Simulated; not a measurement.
Worked example: self-consistent single point of SiRu (P2_13, 8 atoms in the cell) in the unnamed code.

Level of theory: PBE (plane waves, PAW; the unnamed code).

```yaml
crystal:
  lattice:
    - [4.74862, 0.00000, 0.00000]
    - [0.00000, 4.74862, 0.00000]
    - [0.00000, 0.00000, 4.74862]
  atoms:
    - { symbol: Si, position: [0.16242, 0.33758, 0.66242] }
    - { symbol: Si, position: [0.33758, 0.66242, 0.16242] }
    - { symbol: Si, position: [0.66242, 0.16242, 0.33758] }
    - { symbol: Si, position: [0.83758, 0.83758, 0.83758] }
    - { symbol: Ru, position: [0.87059, 0.62941, 0.37059] }
    - { symbol: Ru, position: [0.62941, 0.37059, 0.87059] }
    - { symbol: Ru, position: [0.37059, 0.87059, 0.62941] }
    - { symbol: Ru, position: [0.12941, 0.12941, 0.12941] }
```

Reference input (self-consistent single point, DFT, PBE, plane waves, default PAW files): basis.ecutwfc = 420 eV; kpoints.mp_grid.grid = 7 7 7; hamiltonian.xc = pbe; hamiltonian.pseudopotentials = {kind: paw} (the program's default PAW files); scf.occupations.method = fermi_dirac; scf.occupations.width = 0.05 eV. This run's input differs from it in these lines:

Unnamed-code input:
```diff
@@ -16,3 +16,3 @@
 basis:
-  ecutwfc: 420.0
+  ecutwfc: 545.0
 kpoints:
```

Output, abridged:

```
SCF iter   1: F=—  HF=-26063.076364 eV  |F-HF|=—  |Δ(HF+E_count)|=         —  Δρ=1.00e-2  dr2=4.46e-2  ethr=1.77e-3  ⟨swp⟩=6.1  Hψ=4323  notcnv=0  defer=4
all-band conjugate gradients solve this SCF's bands
preconditioner: auto → Resta (q_TF=auto, 2.599 Å⁻¹)
SCF iter   2: F=—  HF=-26063.070548 eV  |F-HF|=—  |Δ(HF+E_count)|=   5.82e-3  Δρ=5.05e-3  dr2=1.15e-2  ethr=5.57e-5  ⟨swp⟩=1.2  Hψ=1424  notcnv=0  defer=19
SCF iter   3: F=—  HF=-26063.069148 eV  |F-HF|=—  |Δ(HF+E_count)|=   1.40e-3  Δρ=5.80e-4  dr2=1.95e-4  ethr=1.44e-5  ⟨swp⟩=2.9  Hψ=2148  notcnv=0  defer=19
SCF iter   4: F=—  HF=-26063.069145 eV  |F-HF|=—  |Δ(HF+E_count)|=   2.53e-6  Δρ=1.01e-4  dr2=1.02e-5  ethr=2.44e-7  ⟨swp⟩=2.5  Hψ=2076  notcnv=0  defer=19
SCF iter   5: F=—  HF=-26063.069169 eV  |F-HF|=—  |Δ(HF+E_count)|=   2.35e-5  Δρ=2.35e-5  dr2=3.55e-7  ethr=1.27e-8  ⟨swp⟩=2.2  Hψ=1682  notcnv=0  defer=19
SCF iter   6: F=-26063.069169 eV  HF=-26063.069169 eV  |F-HF|=9.74e-9  |Δ(HF+E_count)|=   1.37e-8  Δρ=5.32e-6  dr2=2.42e-8  ethr=1.25e-10  ⟨swp⟩=9.0  Hψ=5009  notcnv=0
SCF 1 converged in 6 iterations: F = -26063.069169 eV  dr2 = 2.42e-8
Free energy (F): -26063.069169 eV
Internal energy: -26063.058931 eV  (E = F + TS)
E sigma→0 (E₀):  -26063.064050 eV
Entropy (-TS):   -0.010238 eV (-1.280 meV/atom)
Fermi energy:    17.665690 eV
--- Forces (eV/Å), atoms counted from 1 ---
  atom   1  Si     0.01136041    -0.01136041     0.01136041
  atom   2  Si    -0.01136041     0.01136041     0.01136041
  atom   3  Si     0.01136041     0.01136041    -0.01136041
  atom   4  Si    -0.01136041    -0.01136041    -0.01136041
  atom   5  Ru     0.03932758    -0.03932758     0.03932758
  atom   6  Ru    -0.03932758     0.03932758     0.03932758
  atom   7  Ru     0.03932758     0.03932758    -0.03932758
  atom   8  Ru    -0.03932758    -0.03932758    -0.03932758
--- Stress (GPa, compression-positive) ---
       -1.985775       0.000000      -0.000000
        0.000000      -1.985775       0.000000
       -0.000000       0.000000      -1.985775
  P = ⅓ Tr σ = -1.9858 GPa (-19.858 kbar)
  The stress holds the Pulay correction. Without it, at fixed plane waves, as pw.x and ABINIT print it: P = -1.9981 GPa
```

The run converged in 6 iterations. Against the reference run the free energy goes down by 1.5 meV/atom, the pressure moves little (-1.97 to -1.99 GPa), the largest force moves little (0.067 to 0.068 eV/Å) and the gap on the mesh stays at 0.269 eV.

The starting cell comes from a database of computed structures (which also holds hypothetical and non-ambient phases and stackings), without a prior relaxation at this level. Its lattice was rescaled by a random factor within 2.5 % of one. Spin polarisation is off. The unnamed code's pressure includes its estimate of the finite-basis (Pulay) stress.
